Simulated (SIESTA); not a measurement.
SIESTA is run on Te2Rh (P-3m1, 3 atoms in the cell), and the run fails. The aim is a self-consistent single point with DFT, LDA PW92, numerical atomic orbitals DZP, PseudoDojo LDA standard norm-conserving potentials (rewritten from UPF to PSML).

This input was run:

```
# files in the folder: Rh.psml Te.psml (PseudoDojo LDA standard)
SystemName  Te2Rh
SystemLabel Te2Rh

NumberOfAtoms                3
NumberOfSpecies              2
%block ChemicalSpeciesLabel
  1 45 Rh
  2 52 Te
%endblock ChemicalSpeciesLabel
LatticeConstant              1.0 Ang
%block LatticeVectors
     3.930000000    0.000000000    0.000000000
    -1.965000000    3.403480000    0.000000000
     0.000000000    0.000000000    5.442000000
%endblock LatticeVectors
AtomicCoordinatesFormat      Ang
%block AtomicCoordinatesAndAtomicSpecies
     0.000000000    0.000000000    0.000000000  1
    -0.000001965    2.268987801    1.360500000  2
     1.965001965    1.134492199    4.081500000  2
%endblock AtomicCoordinatesAndAtomicSpecies

XC.functional                LDA
XC.authors                   PW92
PAO.BasisSize                DZP
PAO.EnergyShift              0.01 Ry
MeshCutoff                   300 Ry
%block kgrid.MonkhorstPack
   10   0   0  0.0
    0  10   0  0.0
    0   0   6  0.0
%endblock kgrid.MonkhorstPack
OccupationFunction           FD
ElectronicTemperature        0.1 eV

MaxSCFIterations             2
SCF.Mixer.Method             Broyden
SCF.Mixer.Weight             0.2
SCF.Mixer.History            8
SCF.DM.Tolerance             1.0E-04
Diag.ParallelOverK           true
WriteForces                  true
```

Output, abridged:

```
        iscf     Eharris(eV)        E_KS(eV)     FreeEng(eV)     dDmax    Ef(eV) dHmax(eV)
   scf:    1    -8834.299267    -8866.300568    -8866.375500  0.754473 -2.519597 23.242440
   scf:    2    -8868.842956    -8878.716297    -8878.759039  0.456614 -3.660435  6.692104
SCF_NOT_CONV: SCF did not converge in maximum number of steps (required).
SCF_NOT_CONV: SCF did not converge in maximum number of steps (required).
Geom step, scf iteration, dDmax, dHmax:    0     2      0.456614     0.491861
Geom step, scf iteration, dDmax, dHmax:    0     2      0.456614     0.491861

ABNORMAL_TERMINATION
ABNORMAL_TERMINATION
Stopping Program from Node:    0
Stopping Program from Node:    0
```

Question: Find the mistake and give the fix.

Answer: The fault is an iteration limit that is too low. The loop is cut before its threshold is met, so whatever is printed at the end is not self-consistent. To fix it, raise the limit, or leave it to the default. The run ended unconverged after 2 iterations.

An input that runs soundly differs in these lines (not the only fix; some lines may just follow from the change or write a value another way):
```diff
-MaxSCFIterations             2
+MaxSCFIterations             150
```

With that input, the run converged in 10 iterations: free energy E − TS -8880.8854 eV; Fermi level (on the code's own zero) -3.84 eV; pressure -3.17 GPa; largest force (vector length) 0.172 eV/Å (DFT, LDA PW92, numerical atomic orbitals DZP, PseudoDojo LDA standard norm-conserving potentials (rewritten from UPF to PSML)).

On the sound input: the starting cell comes from a database of published, mostly measured structures (it also holds non-ambient and calculated ones), without a prior relaxation at this level. Spin polarisation is off; with an odd number of electrons in the cell that forces a metal, and a magnetic state may lie lower. Values carry the incompleteness of an atom-centred basis. With a pressure of about -3 GPa the cell is away from its equilibrium volume at this level.
